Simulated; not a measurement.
# PBE against PBEsol: Lu

The reference is Lu in the hcp (Mg type) structure (space group P6_3/mmc, No. 194; a = 3.5071 Å, c = 5.4621 Å).

(Cell as relaxed with PBE.)

Levels (PAW): PBE (420 eV, spin-orbit coupling left out); PBEsol (420 eV, no SOC).

Each level relaxes its own structure.

```tsv
quantity	PBE	PBEsol
volume per atom	29.09 Å³	27.49 Å³
lattice parameter a	3.507 Å	3.445 Å
lattice parameter c	5.462 Å	5.349 Å
band gap	zero	zero
```

PBE's volume per atom lies 1.60 Å³ above PBEsol's (5.8 %); PBE's lattice parameter a lies 0.062 Å above PBEsol's (1.8 %); PBE's lattice parameter c lies 0.113 Å above PBEsol's (2.1 %); the two agree on the band gap. Neither level is exact; PBEsol is the comparison here, not a measurement.

No phonon test of stability was made.
